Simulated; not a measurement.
zinc blende CdTe, (001) cell, strained to CdTe +3.0% (held in plane at the lattice of CdTe strained by +3 %): strain +3.01 and +3.01 % in plane, -3.95 % along the normal after relaxing.

```
CELL_PARAMETERS angstrom
      4.82017     0.00000     0.00000
      0.00000     4.82017     0.00000
      0.00000     0.00000     6.35585
ATOMIC_POSITIONS crystal
  Cd 0.00000 0.00000 0.00000
  Te 0.50000 0.00000 0.25000
  Cd 0.50000 0.50000 0.50000
  Te 0.00000 0.50000 0.75000
```

Levels used, each named beside its values: PBE (plane waves to 420 eV, PAW); r2SCAN (plane waves to 500 eV, PAW); PBE with spin-orbit coupling (plane waves to 420 eV, PAW); HSE06 (plane waves to 420 eV, PAW); HSE06 with spin-orbit coupling (plane waves to 420 eV, PAW). Geometries and values that name no level are of the first. Values not marked SOC have no spin–orbit coupling. Its k-point mesh 7×7×5, Fermi–Dirac width 0.01 eV. HSE06 ran on meshes of its own (4×4×3); its edges and gaps are taken over the mesh and over extra points off it, mostly where PBE has its edges.

All levels ran on one geometry.

```
level       mesh  gap (eV)  valence edge over the mean potential (eV)  conduction edge (eV)
---------  -----  --------  -----------------------------------------  --------------------
PBE        7×7×5      0.39                                      -0.18                  0.22
r2SCAN     7×7×5      0.88                                      -0.43                  0.45
HSE06      4×4×3         ?                                          ?                     ?
PBE+SOC    7×7×5      0.18                                       0.04                  0.22
HSE06+SOC  4×4×3         ?                                          ?                     ?
```

Problem. Complete the blanks.

Solution. 
- HSE06, gap (eV): 1.21
- HSE06, valence edge over the mean potential (eV): -0.64
- HSE06, conduction edge (eV): 0.57
- HSE06+SOC, gap (eV): 0.97
- HSE06+SOC, valence edge over the mean potential (eV): -0.40
- HSE06+SOC, conduction edge (eV): 0.57
